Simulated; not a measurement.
Base system: HfO2 in the fluorite structure (space group Fm-3m, No. 225; a = 5.044 Å). Axes: x, y, z lie along the cube axes.

The values are results of PBEsol, without spin-orbit coupling, not measurements.

Before the change:

```
Quantity               Value
-------------------  -------
Band gap             3.69 eV
Smallest direct gap  3.69 eV
```

Modification: biaxial strain −2.50 %, plane normal [001], relaxed out of plane (Cartesian); in-plane vectors clamped, the third vector and the atoms free.

Q: How does this affect the ratio −ε⊥/ε∥, band gap and smallest direct gap?

A: The ratio −ε⊥/ε∥ comes out as 0.41; the band gap drops by 0.24 eV (3.69 eV → 3.45 eV); the smallest direct gap decreases by 0.11 eV, from 3.69 eV to 3.58 eV.

Spin-orbit coupling, missing from the scalar runs, can matter with Hf. Whether these cells are dynamically stable was not tested. This is not the structure that HfO2 has at room temperature and ambient pressure.
